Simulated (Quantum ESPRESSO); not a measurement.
# Quantum ESPRESSO run on La2Zn17 (R-3m, 19 atoms in the cell): self-consistent single point

Computed with PBEsol, GBRV 1.5 ultrasoft (PBESOL) pseudopotentials (plane waves; Quantum ESPRESSO 7.5).

This input was run:

```fortran
&CONTROL
   calculation = 'scf',
   prefix = 'pwscf',
   outdir = './tmp',
   pseudo_dir = './',
   verbosity = 'high',
   tprnfor = .true.,
   tstress = .true.,
/
&SYSTEM
   ibrav = 0,
   nat = 19,
   ntyp = 2,
   ecutwfc = 50,
   ecutrho = 250,
   occupations = 'smearing',
   smearing = 'cold',
   degauss = 0.0147,
/
&ELECTRONS
   conv_thr = 1.0e-11,
/
ATOMIC_SPECIES
La   138.9055  la_pbesol_v1.uspp.F.UPF
Zn    65.3800  zn_pbesol_v1.uspp.F.UPF
ATOMIC_POSITIONS {crystal}
La    0.66263000    0.66263000    0.66263000
La    0.33737000    0.33737000    0.33737000
Zn    0.34712500    0.34712500    0.84079000
Zn    0.65287500    0.65287500    0.15921000
Zn    0.84079000    0.34712500    0.34712500
Zn    0.15921000    0.65287500    0.65287500
Zn    0.34712500    0.84079000    0.34712500
Zn    0.65287500    0.15921000    0.65287500
Zn    0.09826000    0.09826000    0.09826000
Zn    0.90174000    0.90174000    0.90174000
Zn    0.00000000    0.00000000    0.50000000
Zn    0.50000000    0.00000000    0.00000000
Zn    0.00000000    0.50000000    0.00000000
Zn    0.71083000    0.28917000    0.00000000
Zn    0.28917000    0.71083000    0.00000000
Zn    0.00000000    0.71083000    0.28917000
Zn    0.00000000    0.28917000    0.71083000
Zn    0.28917000    0.00000000    0.71083000
Zn    0.71083000    0.00000000    0.28917000
K_POINTS {automatic}
3 3 3  0 0 0
CELL_PARAMETERS {angstrom}
   4.51478500     2.60661233     4.38702300
  -4.51478500     2.60661233     4.38702300
   0.00000000    -5.21322467     4.38702300
```

Output (repeated stretches shortened):

```
     Message from routine setup:
     using ibrav=0 with symmetry is DISCOURAGED, use correct ibrav instead
     G-vector sticks info
     --------------------
     sticks:   dense  smooth     PW     G-vecs:    dense   smooth      PW
     Sum        3275    2609    711               139571    99757   14047

     bravais-lattice index     =            0
     lattice parameter (alat)  =      12.8756  a.u.
     unit-cell volume          =    2090.4091 (a.u.)^3
     number of atoms/cell      =           19
     number of atomic types    =            2
     number of electrons       =       362.00
     number of Kohn-Sham states=          217
     kinetic-energy cutoff     =      50.0000  Ry
     charge density cutoff     =     250.0000  Ry
     scf convergence threshold =      1.0E-11
     mixing beta               =       0.7000
     number of iterations used =            8  plain     mixing
     Exchange-correlation= SLA  PW   PSX  PSC
                           (   1   4  10   8   0   0   0)

     crystal axes: (cart. coord. in units of alat)
               a(1) = (   0.662624   0.382566   0.643873 )
               a(2) = (  -0.662624   0.382566   0.643873 )
               a(3) = (   0.000000  -0.765132   0.643873 )

     reciprocal axes: (cart. coord. in units 2 pi/alat)
               b(1) = (  0.754576  0.435654  0.517701 )
               b(2) = ( -0.754576  0.435654  0.517701 )
               b(3) = (  0.000000 -0.871309  0.517701 )

     ./la_pbesol_v1.uspp.F.UPF
     Pseudo is Ultrasoft + core correction, Zval = 11.0
     Using radial grid of  995 points,  8 beta functions with:
     Q(r) pseudized with  8 coefficients,  rinner =    1.700   1.700   1.700
                                                       1.700   1.700   1.700
                                                       1.700

     ./zn_pbesol_v1.uspp.F.UPF
     Pseudo is Ultrasoft, Zval = 20.0
   [... lines left out ...]
        15        Zn     tau(  15) = (  0.2891700  0.7108300  0.0000000  )
        16        Zn     tau(  16) = ( -0.0000000  0.7108300  0.2891700  )
        17        Zn     tau(  17) = (  0.0000000  0.2891700  0.7108300  )
        18        Zn     tau(  18) = (  0.2891700  0.0000000  0.7108300  )
        19        Zn     tau(  19) = (  0.7108300 -0.0000000  0.2891700  )

     number of k points=     6  Marzari-Vanderbilt smearing, width (Ry)=  0.0147
                       cart. coord. in units 2pi/alat
        k(    1) = (   0.0000000   0.0000000   0.0000000), wk =   0.0740741
        k(    2) = (   0.0000000  -0.2904363   0.1725668), wk =   0.4444444
        k(    3) = (  -0.2515252  -0.1452181   0.3451337), wk =   0.4444444
        k(    4) = (  -0.2515252   0.4356544   0.0000000), wk =   0.4444444
        k(    5) = (   0.0000000   0.0000000   0.5177006), wk =   0.1481481
        k(    6) = (   0.0000000   0.5808725   0.1725669), wk =   0.4444444

     Dense  grid:   139571 G-vectors     FFT dimensions: (  72,  72,  72)

     Smooth grid:    99757 G-vectors     FFT dimensions: (  60,  60,  60)

     Initial potential from superposition of free atoms

     starting charge     361.9390, renormalised to     362.0000

     negative rho (up, down):  1.533E-01 0.000E+00
     Self-consistent Calculation

     iteration #  1     ecut=    50.00 Ry     beta= 0.70
     Davidson diagonalization with overlap

---- Real-time Memory Report at c_bands before calling an iterative solver
          1282 MiB given to the printing process from OS
           448 MiB allocation reported by mallinfo(arena+hblkhd)
------------------
     ethr =  1.00E-02,  avg # of iterations =  2.0

     Threshold (ethr) on eigenvalues was too large:
     Diagonalizing with lowered threshold

     Davidson diagonalization with overlap

---- Real-time Memory Report at c_bands before calling an iterative solver
          1652 MiB given to the printing process from OS
           454 MiB allocation reported by mallinfo(arena+hblkhd)
------------------
     ethr =  9.41E-04,  avg # of iterations =  1.2

     negative rho (up, down):  3.426E-02 0.000E+00

     total energy              =   -8043.57743568 Ry
     estimated scf accuracy    <       3.33621481 Ry

     iteration #  2     ecut=    50.00 Ry     beta= 0.70
     Davidson diagonalization with overlap

   [... lines left out ...]
     estimated scf accuracy    <       0.76160697 Ry

   [... 11 blocks of this kind left out ...]

     iteration # 15     ecut=    50.00 Ry     beta= 0.70
     Davidson diagonalization with overlap

---- Real-time Memory Report at c_bands before calling an iterative solver
          1694 MiB given to the printing process from OS
           493 MiB allocation reported by mallinfo(arena+hblkhd)
------------------
     ethr =  1.00E-13,  avg # of iterations =  2.0

     negative rho (up, down):  1.171E-01 0.000E+00

     total energy              =   -8045.86201862 Ry
     estimated scf accuracy    <          1.2E-10 Ry

     iteration # 16     ecut=    50.00 Ry     beta= 0.70
     Davidson diagonalization with overlap

---- Real-time Memory Report at c_bands before calling an iterative solver
          1694 MiB given to the printing process from OS
           493 MiB allocation reported by mallinfo(arena+hblkhd)
------------------
     ethr =  1.00E-13,  avg # of iterations =  1.8

     negative rho (up, down):  1.171E-01 0.000E+00
     End of self-consistent calculation

          k = 0.0000 0.0000 0.0000 ( 12469 PWs)   bands (ev):

  -112.4689-112.4689-112.4689-112.3182-112.3177-112.3177-112.3168-112.3168
  -112.3164-112.2746-112.2741-112.2741-112.2730-112.2730-112.2725-112.2611
  -112.2601 -66.7986 -66.7986 -66.7985 -66.7852 -66.7840 -66.7840 -66.7521
   [... 25 lines left out ...]

     occupation numbers
     1.0000   1.0000   1.0000   1.0000   1.0000   1.0000   1.0000   1.0000
     1.0000   1.0000   1.0000   1.0000   1.0000   1.0000   1.0000   1.0000
     1.0000   1.0000   1.0000   1.0000   1.0000   1.0000   1.0000   1.0000
   [... 25 lines left out ...]

          k = 0.0000-0.2904 0.1726 ( 12513 PWs)   bands (ev):

  -112.4689-112.4689-112.4689-112.3182-112.3177-112.3177-112.3168-112.3168
  -112.3164-112.2746-112.2741-112.2741-112.2730-112.2730-112.2725-112.2611
  -112.2601 -66.7986 -66.7986 -66.7985 -66.7850 -66.7843 -66.7840 -66.7520
   [... 25 lines left out ...]

     occupation numbers
     1.0000   1.0000   1.0000   1.0000   1.0000   1.0000   1.0000   1.0000
     1.0000   1.0000   1.0000   1.0000   1.0000   1.0000   1.0000   1.0000
     1.0000   1.0000   1.0000   1.0000   1.0000   1.0000   1.0000   1.0000
   [... 25 lines left out ...]

   [... 4 blocks of this kind left out ...]

     the Fermi energy is    13.6965 ev

!    total energy              =   -8045.86201862 Ry
     estimated scf accuracy    <          5.6E-12 Ry
     smearing contrib. (-TS)   =       0.00090061 Ry
     internal energy E=F+TS    =   -8045.86291923 Ry

     The total energy is F=E-TS. E is the sum of the following terms:
     one-electron contribution =   -6826.36521891 Ry
     hartree contribution      =    3552.57125251 Ry
     xc contribution           =    -807.25948267 Ry
     ewald contribution        =   -3964.80947016 Ry

     convergence has been achieved in  16 iterations

     negative rho (up, down):  1.171E-01 0.000E+00

     Forces acting on atoms (cartesian axes, Ry/au):

     atom    1 type  1   force =     0.00000000    0.00000000    0.00676720
     atom    2 type  1   force =     0.00000000   -0.00000000   -0.00676720
   [... lines left out ...]
     atom    8 type  2   force =    -0.00117911    0.00068076   -0.00261092
     atom    9 type  2   force =     0.00000000    0.00000000    0.00403253
     atom   10 type  2   force =    -0.00000000   -0.00000000   -0.00403253
     atom   11 type  2   force =     0.00000000    0.00000000    0.00000000
     atom   12 type  2   force =     0.00000000   -0.00000000    0.00000000
     atom   13 type  2   force =     0.00000000    0.00000000    0.00000000
     atom   14 type  2   force =    -0.00440188    0.00000000    0.00000000
     atom   15 type  2   force =     0.00440188   -0.00000000   -0.00000000
     atom   16 type  2   force =     0.00220094   -0.00381214   -0.00000000
     atom   17 type  2   force =    -0.00220094    0.00381214    0.00000000
     atom   18 type  2   force =     0.00220094    0.00381214    0.00000000
     atom   19 type  2   force =    -0.00220094   -0.00381214   -0.00000000

     Total force =     0.017100     Total SCF correction =     0.000010

     negative rho (up, down):  1.171E-01 0.000E+00
          total   stress  (Ry/bohr**3)                   (kbar)     P=      -25.73
  -0.00019081  -0.00000000   0.00000000          -28.07       -0.00        0.00
   0.00000000  -0.00019081  -0.00000000            0.00      -28.07       -0.00
   0.00000000  -0.00000000  -0.00014306            0.00       -0.00      -21.04

   JOB DONE.
```

The run converged in 16 iterations.

The starting cell comes from a database of computed structures (which also holds hypothetical and non-ambient phases and stackings), without a prior relaxation at this level.

Cost on one core of a shared machine: roughly 10 min.
